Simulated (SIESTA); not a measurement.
How a calculation on Sr₅Sn₂N₆ (C2/c, 26 atoms in the cell) responds to its settings

```
CELL_PARAMETERS angstrom
      5.45697    -3.45257     0.00000
      5.45697     3.45257     0.00000
     -2.40024     0.00000    13.69026
ATOMIC_POSITIONS crystal
  Sr 0.31610 0.77310 0.49888
  Sr 0.68390 0.22690 0.50112
  Sr 0.22690 0.68390 0.00112
  Sr 0.77310 0.31610 0.99888
  Sr 0.26799 0.04611 0.21684
  Sr 0.73201 0.95389 0.78316
  Sr 0.95389 0.73201 0.28316
  Sr 0.04611 0.26799 0.71684
  Sr 0.63188 0.36812 0.25000
  Sr 0.36812 0.63188 0.75000
  Sn 0.67932 0.88272 0.07373
  Sn 0.32068 0.11728 0.92627
  Sn 0.11728 0.32068 0.42627
  Sn 0.88272 0.67932 0.57373
  N  0.95065 0.96753 0.12464
  N  0.04935 0.03247 0.87536
  N  0.03247 0.04935 0.37536
  N  0.96753 0.95065 0.62464
  N  0.61824 0.67074 0.15381
  N  0.38176 0.32926 0.84619
  N  0.32926 0.38176 0.34619
  N  0.67074 0.61824 0.65381
  N  0.38656 0.22458 0.07642
  N  0.61344 0.77542 0.92358
  N  0.77542 0.61344 0.42358
  N  0.22458 0.38656 0.57642
```

Base run A: LDA PW92, numerical atomic orbitals DZP, PseudoDojo LDA standard norm-conserving potentials (rewritten from UPF to PSML) (SIESTA 5.4.2), self-consistent single point.

Its settings: XC.functional = LDA; XC.authors = PW92; potentials = PseudoDojo LDA standard; PAO.BasisSize = DZP; PAO.EnergyShift = 0.01 Ry; MeshCutoff = 300 Ry; kgrid.MonkhorstPack = 3 3 2; OccupationFunction = MP; OccupationMPOrder = 0; ElectronicTemperature = 50 meV; MaxSCFIterations = 150; SCF.Mixer.Method = Pulay; SCF.Mixer.Weight = 0.1; SCF.Mixer.History = 6; SCF.DM.Tolerance = 1.0E-05.

The starting cell comes from a database of computed structures (which also holds hypothetical and non-ambient phases and stackings), without a prior relaxation at this level. Values carry the incompleteness of an atom-centred basis. The basis of the alkali or alkaline-earth atoms may lack their empty d shell, which can raise the gap.

Absolute energies have different zeros for different potentials, functionals, Hubbard and dispersion terms and are not compared across them.

Runs:
- B: XC.functional: LDA → GGA; XC.authors: PW92 → PBEsol; pseudopotentials: PseudoDojo LDA standard → PseudoDojo PBEsol standard [GGA PBEsol]
- C: XC.functional: LDA → GGA; XC.authors: PW92 → RPBE; pseudopotentials: PseudoDojo LDA standard → PseudoDojo PBE standard [GGA RPBE]
- D: XC.functional: LDA → GGA; XC.authors: PW92 → revPBE; pseudopotentials: PseudoDojo LDA standard → PseudoDojo PBE standard [GGA revPBE]
- E: XC.functional: LDA → GGA; XC.authors: PW92 → BLYP; pseudopotentials: PseudoDojo LDA standard → PseudoDojo PBE standard [GGA BLYP]
- F: XC.functional: LDA → GGA; XC.authors: PW92 → WC; pseudopotentials: PseudoDojo LDA standard → PseudoDojo PBE standard [GGA WC]
- G: XC.functional: LDA → VDW; XC.authors: PW92 → LMKLL; pseudopotentials: PseudoDojo LDA standard → PseudoDojo PBE standard [VDW LMKLL]
- H: XC.functional: LDA → VDW; XC.authors: PW92 → BH; pseudopotentials: PseudoDojo LDA standard → PseudoDojo PBE standard [VDW BH]

```csv
run,pressure (GPa),largest force (eV/Å),gap on the mesh (eV)
A,-0.92,0.650,0.576
B,1.88,0.534,?
C,6.98,0.568,0.792
D,6.39,0.567,0.763
E,?,0.707,0.779
F,2.09,0.532,0.582
G,9.43,1.041,?
H,2.55,0.551,0.659
```

What belongs in the gaps?


- B, gap on the mesh (eV): 0.599
- E, pressure (GPa): 7.86
- G, gap on the mesh (eV): 0.713
